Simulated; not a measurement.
# 2 layers of GaSe, twisted by 21.8° from the antiparallel setting

Level of theory: PBE+D3(BJ) (plane waves to 420 eV, PAW). No spin–orbit coupling; PBE gaps are too small against experiment. Its k-point mesh 3×3×1, Fermi–Dirac width 0.01 eV. A dipole correction is on.

The gap between facing atomic planes is 3.43 Å. The step of the vacuum level across the stack (top less bottom) is 0.00 eV, the interaction energy of the frozen layers comes out as -15.6 meV/Å² and the interaction energy without the D3 term at this geometry is +3.1 meV/Å². The PBE gap over the mesh and listed points off it comes out as 1.57 eV and the valence and conduction edges under the vacuum level of the lower face is 5.51 and 3.94 eV.

```
CELL_PARAMETERS angstrom
      9.97690     0.00000     0.00000
     -4.98845     8.64025     0.00000
      0.00000     0.00000    30.85000
ATOMIC_POSITIONS crystal
  Se 0.23780 0.04722 0.28824
  Se 0.38008 0.47605 0.28841
  Se 0.52395 0.90403 0.28841
  Se 0.66667 0.33333 0.28883
  Se 0.80943 0.76220 0.28824
  Se 0.95278 0.19057 0.28824
  Se 0.09597 0.61992 0.28841
  Ga 0.19043 0.23753 0.32668
  Ga 0.33333 0.66667 0.32699
  Ga 0.47546 0.09396 0.32654
  Ga 0.61850 0.52454 0.32654
  Ga 0.76247 0.95291 0.32668
  Ga 0.90604 0.38150 0.32654
  Ga 0.04709 0.80957 0.32668
  Ga 0.19055 0.23728 0.40597
  Ga 0.33333 0.66667 0.40641
  Ga 0.47513 0.09321 0.40571
  Ga 0.61807 0.52487 0.40571
  Ga 0.76272 0.95327 0.40597
  Ga 0.90679 0.38193 0.40571
  Ga 0.04673 0.80945 0.40597
  Se 0.23796 0.04654 0.44431
  Se 0.37982 0.47480 0.44444
  Se 0.52520 0.90501 0.44444
  Se 0.66667 0.33333 0.44273
  Se 0.80858 0.76204 0.44431
  Se 0.95346 0.19142 0.44431
  Se 0.09499 0.62018 0.44444
  Se 0.95346 0.76204 0.55569
  Se 0.80858 0.04654 0.55569
  Se 0.09499 0.47480 0.55556
  Se 0.37982 0.90501 0.55556
  Se 0.23796 0.19142 0.55569
  Se 0.52520 0.62018 0.55556
  Se 0.66667 0.33333 0.55727
  Ga 0.90679 0.52487 0.59429
  Ga 0.76272 0.80945 0.59403
  Ga 0.04673 0.23728 0.59403
  Ga 0.33333 0.66667 0.59359
  Ga 0.19055 0.95327 0.59403
  Ga 0.47513 0.38193 0.59429
  Ga 0.61807 0.09321 0.59429
  Ga 0.90604 0.52454 0.67346
  Ga 0.76247 0.80957 0.67332
  Ga 0.04709 0.23753 0.67332
  Ga 0.33333 0.66667 0.67301
  Ga 0.19043 0.95291 0.67332
  Ga 0.47546 0.38150 0.67346
  Ga 0.61850 0.09396 0.67346
  Se 0.95278 0.76220 0.71176
  Se 0.80943 0.04722 0.71176
  Se 0.09597 0.47605 0.71159
  Se 0.38008 0.90403 0.71159
  Se 0.23780 0.19057 0.71176
  Se 0.52395 0.61992 0.71159
  Se 0.66667 0.33333 0.71117
```
